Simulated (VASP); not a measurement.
## ZnSe: band gap against strain

ZnSe (zinc blende, F-43m, 23.569 Å³/atom at rest, cube axes along x, y and z) under an equal strain ε along x and y, with z held. PBE in VASP (plane waves, PAW), 480 eV, 10×10×10 Γ-centred mesh, Gaussian smearing 0.05 eV; ions are relaxed within the symmetry of each cell. Gaps are the smallest on the run's k-mesh, which can miss an edge that lies off it, without spin-orbit coupling; in all rows the valence edge lies at Γ and the conduction edge at Γ.

Here s stands for strain and Eg for gap.

| strain (%) | gap (eV) |
|---|---|
| 0.00 | 1.151 |
| 0.50 | 1.100 |
| 1.00 | 1.050 |
| 1.50 | 1.001 |
| 3.00 | ? |

Question: Fit Eg against s with a straight line, and predict the withheld value at s = 3.00.

Answer: Means: s 0.75000, Eg 1.0755. About the means, the sum of products is -0.12500 and the sum of squares of s is 1.2500; the slope is their ratio. Least squares gives Eg = 1.1505 - 0.10000·s. Residuals (row less fit): 0.0005, -0.0005, -0.0005, 0.0005; standard error 0.0007 (degrees of freedom: 2). Over these rows the gap moves by -10 ± 0.06 eV per unit strain. At the withheld row, Eg = 1.1505 - 0.10000 × 3.0 = 0.8505 eV. The calculation gives 0.859 eV, 0.0085 eV above the prediction (2.9 % of the range of Eg in the table). The row lies outside the fitted rows, so this is an extrapolation. From the scatter of the fitted rows alone, a prediction at this place has a standard error of 0.0016 eV, so the miss is 5.3 times that.

One order more, fitted to all 7 runs of the series, follows each within 0.001, so the miss is the next term of a smooth law. Spin-orbit coupling is left out, which can shift this property for ZnSe. Rows are the converged runs of the series near zero and its far end; series whose fitted rows scatter by over a few per cent of the range, as at a crossing or softening among them, aren't shown in this form. Most that stay on the fit to the last digits aren't either.
